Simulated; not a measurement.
Consider Mg-vacancy pair (Mg on one host Cu site, one Cu site vacant) in fcc Cu, neutral cell. The step: direct exchange of Mg with the vacancy (Mg-vacancy distance between ideal sites 2.57 Å throughout); the atom moves 2.13 Å along (0.00, 0.42, 0.42) of the unit cell; the moving atom starts with neighbours 4 Cu at 2.57, 2 Cu at 2.61, 4 Cu at 2.68, Cu at 2.77 Å and ends with 4 Cu at 2.57, 2 Cu at 2.61, 4 Cu at 2.68, Cu at 2.77 Å. DFT values are from the program (plane-wave PAW, 420 eV unless said) in a cell of 32 host sites, spin-restricted, static, with no finite-size correction. Forms of the defect that were not tried may lie lower. For the PBE band: the saddle point's order was not checked, and it lies on a symmetry element of the cell, where a band can be held.

| Level | Forward barrier (eV) | Cost of the band or of the saddle's single point |
|---|---|---|
| CHGNet universal potential (has no charge state), its own band | 0.23 | - |
| PBE, a 2×2×2 k-point mesh shifted by half a step, band relaxed | 0.29 | around 28 core-minutes (rough) |
| PBE, a 4×4×4 k-point mesh shifted by half a step, same geometries | 0.33 | roughly 9 core-minutes |
| r2SCAN at 500 eV, a 2×2×2 k-point mesh shifted by half a step, same geometries | [?] | around 4 core-minutes (rough) |

### Question
Fill in the missing entries.

### Answer

- r2SCAN at 500 eV, a 2×2×2 k-point mesh shifted by half a step, same geometries, Forward barrier (eV): 0.28

The program is a first-principles code.
